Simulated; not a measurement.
**OsAl (Pm-3m): resistivity and electron-phonon coupling**

Here is the system:

```
AlOs
1.0
    2.99283     0.00000     0.00000
    0.00000     2.99283     0.00000
    0.00000     0.00000     2.99283
Al Os
1 1
Direct
  0.00000   0.00000   0.00000
  0.50000   0.50000   0.50000
```

These are PBEsol, DFPT electron-phonon coupling, linearised Boltzmann equation (plane waves, PAW, scalar-relativistic) values and carry that method's errors. Geometry: relaxed with this functional, without spin-orbit coupling.

```yaml
resistivity at 300 K: 6.7 μΩ·cm
resistivity at 77 K: 1.10 μΩ·cm
electron mean free path at 300 K (weighted by the current that each state carries): 9.0 nm
electron-phonon coupling λ: 0.42
transport coupling λ_tr: 0.42
logarithmic_mean_phonon_energy: 14.6 meV
density of states at the Fermi level: 0.63 states/(eV·spin·cell)
drude_plasma_energy: 8.2 eV
Hall coefficient at 300 K: 11.6 ×10⁻¹¹ m³/C
```

A metal at this level (no band gap). Only scattering by harmonic phonons is included (no impurities, grain boundaries, electron-electron scattering or thermal expansion). Spin-orbit coupling is left out, which matters with elements this heavy. The squared frequency of the phonon mode least converged on the k mesh is uncertain by about 11 %. Halving the electron mesh (20x20x20) moves the resistivity by up to 4 % at 300 K, the mean free path by up to 5 %, the coupling by up to 2 %. Smearing 0.20 eV; phonons on a 5x5x5 q mesh, which this run doesn't test and which matters most at low temperature.

Computed structure, not matched to a measured one here, so possibly hypothetical: OsAl (Pm-3m).
